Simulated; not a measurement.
**GaN, thickness series**

The parent structure is GaN in the wurtzite structure (space group P6_3mc, No. 186; a = 3.2184 Å, c = 5.2432 Å). Axes: x lies along a and z along c of the hexagonal cell.

Free-standing slabs (4 atom(s) a layer) normal to the y axis with 15 Å of vacuum; in-plane cell held at bulk.

Levels (PAW): PBE (420 eV, no SOC); r2SCAN (500 eV, spin-orbit coupling left out).

The base cell above is that of PBE; each level relaxes its own structures.

```tsv
case	band gap, PBE	band gap, r2SCAN
1 layer	2.37 eV	(withheld)
2 layers	1.80 eV	(withheld)
3 layers	1.49 eV	1.99 eV
4 layers	1.46 eV	1.97 eV
```

Q: Some entries are withheld; estimate them.

A: 
- 1 layer, band gap, r2SCAN: 2.84 eV
- 2 layers, band gap, r2SCAN: 2.28 eV

PBE lies below r2SCAN in every row, by 0.47 eV to 0.51 eV. They put the cases in the same order.

Stability against distortions was not tested.
